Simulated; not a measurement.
**MoSi2 under a change: uniaxial strain ε_xx = −1.00 %**

Start from MoSi2 (space group I4/mmm, No. 139; a = 3.217 Å, c = 7.875 Å; relaxed with 0.1 eV smearing). Axes: x, y, z lie along a, b, c of the conventional cell.

The change: the cell is compressed by 1.00 % along x with no lateral relaxation, atoms relaxed at fixed cell.

Calculations: PBE, PAW, 420 eV (spin-orbit coupling left out). k-mesh 25×25×25 (Γ-centred); smearing 0.1 eV (Fermi–Dirac).

* **Volume per atom**: 13.44 Å³ (base 13.58 Å³)
* **Space group**: Immm (No. 71) (base I4/mmm (No. 139))
* **Energy relative to the base (free energy F)**: +1.7 meV/atom
* **Pressure (mean of the normal stresses, compression positive)**: 2.0 GPa (base 0.0 GPa)
* **Band gap**: zero (base zero)
* **Stress (xx, yy, zz, yz, xz, xy; compression positive)**: (4.0, 1.2, 0.9, 0.0, 0.0, 0.0) GPa

No phonon test of stability was made. All final runs are without spin polarisation.
